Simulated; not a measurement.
Output of an unnamed-code run (abridged):

```
WARN dft: RAYON_NUM_THREADS=1 ignored (pool sized by the plan → 1); use --threads N
Pseudopotentials: kind: paw
Pseudopotential: K, paw, valence charge 9
Pseudopotential: Cr, paw, valence charge 14
Pseudopotential: Sn, paw, valence charge 14
Pseudopotential: S, paw, valence charge 6
Crystal: 7 atoms, lattice volume = 172.649 Å³
Basis set: ecut = 420 eV, 3353 PW (Γ), exchange–correlation on 90×50×108 points (8 copies of the dense FFT grid, shifted against one another)
Bands: 39, of which v1, the nominal top of the filled ones, is band 31 counted from 1 (30 counted from 0)
Symmetry: 2 space group operations
Space group: Pm (ITA 6), of the structure as read, at distance tolerance 5.6e-5 Å
Magnetic group: BNS 6.18 (UNI 25), of the structure as read, at distance tolerance 5.6e-5 Å
k-points: 15 of 45 (time reversal used)
PAW frozen core: K, regenerated for the run's functional, and the local potential with it
PAW frozen core: Cr, regenerated for the run's functional, and the local potential with it
PAW frozen core: Sn, regenerated for the run's functional, and the local potential with it
PAW frozen core: S, regenerated for the run's functional, and the local potential with it
Initial density: superposition of atomic densities (chi_scale 0.1, normalization cell, long waves kept (reshape's long-wave potential 0.14 eV rms))
Starting moments: Σ|m| = 3 μB on 1 of 7 sites
Initial wavefunctions: pseudopotential atomic-orbital guess
Eigensolver: davidson
Functional: x = pbesol(κ = 0.804, μ = 0.12345679012345678), c = pbesol(β = 0.046)
SCF iter   1: F=—  HF=-14361.667417 eV  |F-HF|=—  |Δ(HF+E_count)|=         —  Δρ=2.26e-2 (↑2.14e-2 ↓2.26e-2)  dr2=5.00e0  dr2_m=2.13e-1  M=3.000 μB ∫|m|=3.340 μB  β_m=0.30  ethr=3.10e-3  ⟨swp⟩=10.2  Hψ=5654  notcnv=0
Mixer restart at iter 1: flushing history
all-band conjugate gradients solve this SCF's bands
preconditioner: auto → Resta (q_TF=auto, 2.294 Å⁻¹)
spin=Collinear: Resta preconditioning applied to the charge; magnetization (m = ρ↑ − ρ↓) channel mixes plain (no charge-response kernel on spin).
SCF iter   2: F=—  HF=-14360.745077 eV  |F-HF|=—  |Δ(HF+E_count)|=   9.22e-1  Δρ=1.57e-2 (↑1.57e-2 ↓1.55e-2)  dr2=2.09e0  dr2_m=1.44e-1  M=3.000 μB ∫|m|=3.397 μB  β_m=0.57  ethr=3.10e-3  ⟨swp⟩=3.3  Hψ=2269  notcnv=0  defer=90
   [... lines left out ...]
SCF iter  10: F=—  HF=-14360.062102 eV  |F-HF|=—  |Δ(HF+E_count)|=   2.60e-5  S|Δr|=    0.00e0  Δρ=1.12e-4 (↑1.12e-4 ↓5.38e-5)  dr2=6.56e-5  dr2_m=1.44e-6  M=3.000 μB ∫|m|=3.483 μB  β_m=0.50  ethr=3.98e-8  ⟨swp⟩=2.0  Hψ=1970  notcnv=0  defer=79  recentre
SCF iter  11: F=—  HF=-14360.062095 eV  |F-HF|=—  |Δ(HF+E_count)|=   7.58e-6  S|Δr|=    0.00e0  Δρ=3.81e-5 (↑3.81e-5 ↓2.27e-5)  dr2=1.08e-5  dr2_m=1.37e-7  M=3.000 μB ∫|m|=3.483 μB  β_m=0.60  ethr=3.98e-8  ⟨swp⟩=2.0  Hψ=1936  notcnv=0  defer=79
SCF iter  12: F=—  HF=-14360.062111 eV  |F-HF|=—  |Δ(HF+E_count)|=   1.62e-5  S|Δr|=    0.00e0  Δρ=4.28e-6 (↑4.28e-6 ↓4.04e-6)  dr2=4.53e-7  dr2_m=6.38e-10  M=3.000 μB ∫|m|=3.483 μB  β_m=0.64  ethr=1.77e-8  ⟨swp⟩=2.0  Hψ=1488  notcnv=0  defer=79
SCF iter  13: F=-14360.062112 eV  HF=-14360.062112 eV  |F-HF|=5.52e-8  |Δ(HF+E_count)|=   1.69e-6  S|Δr|=    0.00e0  Δρ=2.23e-6 (↑2.23e-6 ↓1.76e-6)  dr2=5.90e-8  dr2_m=3.91e-10  M=3.000 μB ∫|m|=3.483 μB  ethr=1.64e-10  ⟨swp⟩=12.4  Hψ=6250  notcnv=0
SCF 1 converged in 13 iterations: F = -14360.062112 eV  dr2 = 5.90e-8
Stability not checked (fill_not_monotonic)
SCF converged after 13 iterations
Magnetization: 3.0000 μB (32.0000 up, 29.0000 down)
Absolute magnetization: 3.4788 μB (∫|ρ↑−ρ↓|, with the PAW one-centre terms)
Spin contamination: 0.0713 ħ² per cell (⟨S²⟩ above its minimum at these occupations)
Per-site moments (μB) at R_I (Å): [(-0.001275274411960316, 1.3153177873819697), (2.6772004902428597, 1.0061280255729759), (0.03761657229419499, 1.0460554136380238), (-0.05894743480403071, 1.0131824920285324), (-0.0015501118889980892, [...]
Free energy (F): -14360.062112 eV
Harris-Foulkes:  -14360.062112 eV  (|F-HF|=5.52e-8)
Internal energy: -14360.062112 eV  (E = F + TS)
E sigma→0 (E₀):  -14360.062112 eV
Fermi energy:    5.960162 eV
Step filling:    the computed levels leave a gap of 0.6275 eV = 12.6 smearing widths
--- Per-component energies (eV) ---
  E_band       = -574.501860
  E_kinetic    = 1208.840069
  E_local      = -5939.992156  (includes V_loc(G=0)·N_el)
  E_nonlocal   = 181.697823
  E_hartree    = 2706.210612
  E_xc         = -1033.273870
  E_vxc        = -784.699893  (∫ρ·V_xc dr)
  E_paw        = -8337.864662  (= ΣΔE_a)
  E_vpaw       = -652.755183  (= ΣTr[D̂ρ^β])
  E_aug_tail   = 0.000362  (compensation charges beyond the density's cutoff)
  E_ewald      = -3146.480813
  E_core_change = 0.800522  (= ΣΔE_core)
  E_smearing   = 0.000000  (= −TS)
  E_closure    = 0.000000  (closes the sum)
  Σ components = -14360.062112   (vs F -14360.062112, Δ=0.00e0)
--- Forces (eV/Å), atoms counted from 1 ---
  atom   1  K     -0.02296489     0.00000000    -0.01517212
  atom   2  Cr     0.01620060    -0.00000000    -0.00793111
  atom   3  Sn    -0.01123301     0.00000000    -0.01491668
   [... lines left out ...]
--- Stress (GPa, compression-positive) ---
       -1.487553       0.000000       0.001737
        0.000000      -1.565336      -0.000000
        0.001733      -0.000000      -1.520776
  P = ⅓ Tr σ = -1.5246 GPa (-15.246 kbar)
  The stress holds the Pulay correction. Without it, at fixed plane waves, as pw.x and ABINIT print it: P = -1.5513 GPa
--- Band table (eV; the first three rows and the last of 30) ---
  k-point 0 ↑: bands = ["-66.6536", "-38.1139", "-38.1056", "-38.1017", "-24.1136", "-15.6961", "-15.6293", "-15.6022", "-15.5726", "-15.5636", "-8.1936", "-7.8381", "-7.7100", "-7.5718", "-6.5303", "-6.1677", "-5.9929", "-1.2541", "0.9675", [...]
  k-point 1 ↑: bands = ["-66.6536", "-38.1139", "-38.1056", "-38.1017", "-24.1136", "-15.6961", "-15.6293", "-15.6022", "-15.5726", "-15.5636", "-8.3293", "-7.7166", "-7.5938", "-7.5718", "-6.5538", "-6.2845", "-5.9826", "-1.2358", "1.0033", [...]
  k-point 2 ↑: bands = ["-66.6535", "-38.1136", "-38.1095", "-38.1012", "-24.1024", "-15.6766", "-15.6549", "-15.5883", "-15.5720", "-15.5710", "-7.9341", "-7.7732", "-7.7089", "-7.6447", "-6.2998", "-6.1557", "-5.9555", "-1.2582", "1.1391", [...]
  k-point 14 ↓: bands = ["-63.7505", "-35.2807", "-35.2576", "-35.2122", "-24.0853", "-15.6793", "-15.6324", "-15.5683", "-15.5513", "-15.5407", "-7.9636", "-7.6801", "-7.6613", "-6.8278", "-6.4233", "-6.0982", "-5.9053", "-1.6648", "1.0621", [...]
```

The structure:

```
CELL_PARAMETERS angstrom
      6.22401     0.00000     0.00000
      0.00000     3.65880     0.00000
     -2.14328     0.00000     7.58150
ATOMIC_POSITIONS crystal
  K  0.64869 0.50000 0.50464
  Cr 0.50334 0.50000 0.99716
  Sn 0.00331 0.00000 0.00208
  S  0.41213 0.00000 0.17369
  S  0.88585 0.50000 0.18620
  S  0.59592 0.00000 0.82235
  S  0.11772 0.50000 0.81475
```
Moments meant for the start (each program seeds them in its own way; μB, in the order of the atoms K Cr Sn S S S S): 0.0 3.0 0.0 0.0 0.0 0.0 0.0.

Reconstruct the input of this run.

Other spellings and defaults could give the same log, and not every line can be read from it. The input that was run (DFT, PBEsol, plane waves, default PAW files made with PBE):

Unnamed-code input:
```yaml
# KCrSnS4
crystal:
  lattice:
    - [6.224010, 0.000000, 0.000000]
    - [0.000000, 3.658800, 0.000000]
    - [-2.143277, 0.000000, 7.581502]
  atoms:
    - { symbol: K, position_ang: [2.955870, 1.829400, 3.825929] }
    - { symbol: Cr, position_ang: [0.995603, 1.829400, 7.559971], spin: 3.0 }
    - { symbol: Sn, position_ang: [0.016143, 0.000000, 0.015770] }
    - { symbol: S, position_ang: [2.192835, 0.000000, 1.316831] }
    - { symbol: S, position_ang: [5.114461, 1.829400, 1.411676] }
    - { symbol: S, position_ang: [1.946488, 0.000000, 6.234648] }
    - { symbol: S, position_ang: [-1.013544, 1.829400, 6.177029] }
basis:
  ecutwfc: 420.0
kpoints:
  mp_grid:
    grid: [3, 5, 3]
hamiltonian:
  xc: pbesol
  pseudopotentials:
    kind: paw
magnetization:
  spin_polarized: true
scf:
  occupations:
    method: cold
    width: 0.05
output:
  forces: true
  eigenvalues: true
  stress: true
```

The starting cell comes from a database of computed structures (which also holds hypothetical and non-ambient phases and stackings), without a prior relaxation at this level. With one magnetic atom in the cell only a parallel order is possible. The unnamed code's pressure includes its estimate of the finite-basis (Pulay) stress.

The unnamed code is a first-principles code.
